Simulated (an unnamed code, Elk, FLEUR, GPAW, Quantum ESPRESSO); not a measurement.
One structure in several programs: LuFeC2 (Amm2, 4 atoms in the cell)

Self-consistent single point.

```xyz
4
Lattice="3.4535 0.0000 0.0000 0.0000 2.2488 2.9564 0.0000 -2.2488 2.9564" Properties=species:S:1:pos:R:3 pbc="T T T"
Lu     0.0000     0.0000     5.8669
Fe     1.7268     0.0000     2.3136
C      1.7268     0.7041     4.1433
C      1.7268    -0.7041     4.1433
```
Moments meant for the start (each program seeds them in its own way; μB, in the order of the atoms Lu Fe C C): 0.0 4.0 0.0 0.0.

All programs got the same cell, k-point mesh and kind of occupations, and the same starting moments (in the unnamed code's words: kpoints.mp_grid.grid = 7 6 6; magnetization.spin_polarized = true; scf.occupations.method = fermi_dirac; scf.occupations.width = 0.01 Ry); potentials, basis and cutoffs are each program's usual ones.

```tsv
code	model	largest force (eV/Å)	size of the net moment (μB/atom)	k-points	cutoff
FLEUR	LDA (Perdew-Zunger), all-electron FLAPW (FLEUR), scalar-relativistic valence	0.476	0.00	52	Kmax 4.8 1/bohr
unnamed code	LDA (PW92), PAW files made with PBE	0.465	0.10	52	default
Elk	LDA (PW92), all-electron FP-LAPW, Elk's shipped species files, default APW+lo basis	–	0.08	84	rgkmax 7
Quantum ESPRESSO	LDA (PZ), PSlibrary ultrasoft (LDA) pseudopotentials	0.511	0.07	52	55 Ry
GPAW	LDA (Perdew-Wang 92), GPAW PAW datasets LDA (gpaw-data 1.0.1)	0.499	0.10	52	950 eV
```

Size of the force on each atom (eV/Å): Sizes of forces hide their directions.

```tsv
code	Lu1	Fe2	C3	C4
FLEUR	0.214	0.476	0.192	0.192
unnamed code	0.196	0.465	0.145	0.145
Quantum ESPRESSO	0.148	0.511	0.201	0.201
GPAW	0.209	0.499	0.150	0.150
```

A dash marks a value that a program does not give, or that is left out as unsure.

The spread over the programs that give each value: largest force within 0.046 eV/Å; size of the net moment within 0.10 μB/atom.

The starting cell comes from a database of computed structures (which also holds hypothetical and non-ambient phases and stackings), without a prior relaxation at this level. On the unnamed code's run: Spin-orbit coupling is off. The moments shrank to a small part of their start, a low-spin state that need not be the lowest. In the base run, with a pressure of about -12 GPa the cell is away from its equilibrium volume at this level.

Question: Why do the programs differ, and what cannot be compared?

Answer: The programs did not all reach the same magnetic state: FLEUR ended without a net moment, the others with a small one, so its forces belong to another state than theirs. Other differences can come from the potentials, where these differ, and from what each basis and cutoff leave unconverged. The valence holds different numbers of electrons (FLEUR 49, the unnamed code 49, Quantum ESPRESSO 27, GPAW 41). The zero of total energies and Fermi levels follows the potentials and each program's conventions, so they are not compared here. FLEUR and Elk treat all electrons, but the usual bases taken here (sphere radii, linearisation, local orbitals, empty states) were not tested for convergence, so the values are no reference for the others. The same LDA comes in different parametrisations, which differ slightly. Site moments depend on each program's spheres or projections; the total moment of the cell does not. The programs reduce the same mesh by symmetry to different extents, which changes the work and not the result. In the force vectors, FLEUR (by 0.088) lies more than 0.08 eV/Å from the median of the plane-wave programs.

Left out of this page: ABINIT (stopped by limits of time or memory).

Keys are those of the unnamed code.
